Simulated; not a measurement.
Input and output of a self-consistent single point for Ni3Fe (Pm-3m, 4 atoms in the cell) (unnamed code).

Computed with PBEsol, default PAW files made with PBE (plane waves; the unnamed code).

```
Ni3Fe
1.0
    3.58763     0.00000     0.00000
    0.00000     3.58763     0.00000
    0.00000     0.00000     3.58763
Fe Ni
1 3
Direct
  0.00000   0.00000   0.00000
  0.00000   0.50000   0.50000
  0.50000   0.00000   0.50000
  0.50000   0.50000   0.00000
```
Moments meant for the start (each program seeds them in its own way; μB, in the order of the atoms Fe Ni Ni Ni): 3.0 0.5 0.5 0.5.

Reference input (self-consistent single point, DFT, PBE, plane waves, default PAW files): kpoints.mp_grid.grid = 7 7 7; hamiltonian.xc = pbe; hamiltonian.pseudopotentials = {kind: paw} (the program's default PAW files); magnetization.spin_polarized = true; scf.occupations.method = fermi_dirac; scf.occupations.width = 0.05 eV. This run's input differs from it in these lines:

Unnamed-code input:
```diff
@@ -13,3 +13,3 @@
 hamiltonian:
-  xc: pbe
+  xc: pbesol
   pseudopotentials: { kind: paw }
```

Output (repeated stretches shortened):

```
SCF iter   1: F=—  HF=-21862.211196 eV  |F-HF|=—  |Δ(HF+E_count)|=         —  Δρ=1.13e-1 (↑3.18e-2 ↓1.13e-1)  dr2=3.16e0  dr2_m=1.77e0  M=5.437 μB ∫|m|=5.669 μB  β_m=0.30  ethr=3.10e-3  ⟨swp⟩=5.8  Hψ=5862  notcnv=0  defer=9
Mixer restart at iter 1: flushing history
all-band conjugate gradients solve this SCF's bands
preconditioner: auto → Kerker (q_TF=auto, 2.924 Å⁻¹)
   [... lines left out ...]
SCF iter  13: F=—  HF=-21863.916387 eV  |F-HF|=—  |Δ(HF+E_count)|=   1.22e-8  Δρ=8.83e-6 (↑5.95e-6 ↓8.83e-6)  dr2=5.95e-8  dr2_m=1.36e-9  M=4.998 μB ∫|m|=5.470 μB  β_m=0.85  ethr=4.28e-10  ⟨swp⟩=1.3  Hψ=1929  notcnv=0  defer=79
SCF iter  14: F=-21863.916387 eV  HF=-21863.916387 eV  |F-HF|=1.85e-8  |Δ(HF+E_count)|=   2.38e-9  Δρ=5.31e-6 (↑2.16e-6 ↓5.31e-6)  dr2=1.99e-8  dr2_m=1.27e-9  M=4.998 μB ∫|m|=5.470 μB  ethr=8.50e-11  ⟨swp⟩=7.6  Hψ=7060  notcnv=0
SCF 1 converged in 14 iterations: F = -21863.916387 eV  dr2 = 1.99e-8
Magnetization: 4.9985 μB (37.4992 up, 32.5008 down)
Absolute magnetization: 5.4734 μB (∫|ρ↑−ρ↓|, with the PAW one-centre terms)
Spin contamination: 0.1012 ħ² per cell (⟨S²⟩ above its minimum at these occupations)
Per-site moments (μB) at R_I (Å): [(2.969060078202791, 1.046445469322671), (0.7252879372004849, 1.046445469322671), (0.7252879372004849, 1.046445469322671), (0.7252879372004842, 1.046445469322671)]
Free energy (F): -21863.916387 eV
Internal energy: -21863.892061 eV  (E = F + TS)
E sigma→0 (E₀):  -21863.904224 eV
Entropy (-TS):   -0.024326 eV (-6.082 meV/atom)
Fermi energy:    17.281952 eV
--- Forces (eV/Å), atoms counted from 1 ---
  atom   1  Fe     0.00000000     0.00000000     0.00000000
   [... zero for the other atoms too ...]
--- Stress (GPa, compression-positive) ---
      -15.033240      -0.000000      -0.000000
       -0.000000     -15.033240       0.000000
       -0.000000      -0.000000     -15.033240
  P = ⅓ Tr σ = -15.0332 GPa (-150.332 kbar)
  The stress holds the Pulay correction. Without it, at fixed plane waves, as pw.x and ABINIT print it: P = -15.0935 GPa
```

The run converged in 14 iterations. Against the reference run the pressure goes from -6.16 to -15.03 GPa and the size of the net moment stays at 1.25 μB/atom.

The starting cell has typed, rounded lattice constants, without a prior relaxation at this level. Its lattice was rescaled by a random factor within 2.5 % of one. The magnetic order is the one reached from the typed start; others were not searched systematically. With a pressure of about -15 GPa the cell is away from its equilibrium volume at this level. The unnamed code's pressure includes its estimate of the finite-basis (Pulay) stress.
